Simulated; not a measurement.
SiH2 on the (111) surface of silicon (2x1 π-bonded chains, buckling started the other way; a constructed slab, bottom: 2 H on 2 bottom sites), one in a cell of 52 Å², energies for each. Energies are against SiH4(g) − H2(g), without zero-point or thermal terms; each row is named by its start (#2, #3: further inequivalent places of a kind).

Calculation: PBE (plane waves to 420 eV, PAW).

Model: 39 atoms with the adsorbate, slab 12.2 Å thick at the start with caps and adatoms under the adsorbate (thin: gaps and levels are the slab's own), 3x3x1 mesh, Fermi-Dirac 0.01 eV, dipole correction, 20 atoms held, the rest relaxed; each run keeps the symmetry of its start (a mirror plane in all but the bridge run, which has none, so the others may be held above lower-lying, less symmetric places); no spin, no spin-orbit, no U, no dispersion correction.

A negative adsorption energy means that the adsorbate is more stable on the surface than in its reference. Starts that drift may end in the same place. Heights count from the host atoms within 0.3 Å of the top one.

```json
[
 {"starting site": "top Si", "E_ads (eV)": "0.33", "height (Å)": "1.40", "nearest host atom (Å)": "Si 2.41", "bonded to": "Si", "change of the vacuum step (eV)": "-0.19", "lateral drift (Å)": "0.6"},
 {"starting site": "top Si #2", "E_ads (eV)": "0.89", "height (Å)": "2.06", "nearest host atom (Å)": "Si 2.29", "bonded to": "Si", "change of the vacuum step (eV)": "-0.21", "lateral drift (Å)": "0.3"},
 {"starting site": "over Si at depth 1.3 Å (the adsorbate broke or entered a bond of the host)", "E_ads (eV)": "0.45", "height (Å)": "0.78", "nearest host atom (Å)": "Si 2.28", "bonded to": "2 Si", "change of the vacuum step (eV)": "-0.13", "lateral drift (Å)": "0.6"},
 {"starting site": "over Si at depth 1.3 Å #2 (the adsorbate broke or entered a bond of the host)", "E_ads (eV)": "0.40", "height (Å)": "0.12", "nearest host atom (Å)": "Si 2.31", "bonded to": "2 Si", "change of the vacuum step (eV)": "0.00", "lateral drift (Å)": "0.4"},
 {"starting site": "hollow Si-Si-Si-Si over Si at depth 7.5 Å (the adsorbate broke or entered a bond of the host)", "E_ads (eV)": "0.16", "height (Å)": "1.70", "nearest host atom (Å)": "Si 2.38", "bonded to": "Si", "change of the vacuum step (eV)": "-0.05", "lateral drift (Å)": "1.3"},
 {"starting site": "hollow Si over Si at depth 4.2 Å", "E_ads (eV)": "0.83", "height (Å)": "2.05", "nearest host atom (Å)": "Si 2.28", "bonded to": "Si", "change of the vacuum step (eV)": "-0.07", "lateral drift (Å)": "0.6"},
 {"starting site": "bridge Si-Si (span 5.9 Å) (the adsorbate broke or entered a bond of the host)", "E_ads (eV)": "-0.58", "height (Å)": "1.20", "nearest host atom (Å)": "Si 2.40", "bonded to": "2 Si", "change of the vacuum step (eV)": "-0.17", "lateral drift (Å)": "1.5"}
]
```
